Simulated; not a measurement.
The parent structure is CaMg₂Bi₂ (space group P-3m1, No. 164; a = 4.735 Å, c = 7.598 Å). Axes: x lies along a and z along c of the hexagonal cell.

Modification: uniaxial strain ε_zz = −2.78 %, all other strain components held at zero; the atoms relax in the strained cell.

Levels (PAW): PBEsol (420 eV, no SOC); HSE06 (420 eV, no spin-orbit coupling).

The geometry is relaxed with PBEsol.

| Item | Result |
|---|---|
| PBEsol band gap | 0.45 eV |

With HSE06 at the same geometry, the band gap goes up by 0.47 eV (0.45 eV → 0.92 eV).

Single points use the geometry relaxed with PBEsol. HSE06 gaps are upper bounds (no full band path). With Bi present, leaving out spin-orbit coupling can change the band edges. Whether these cells are dynamically stable was not tested.
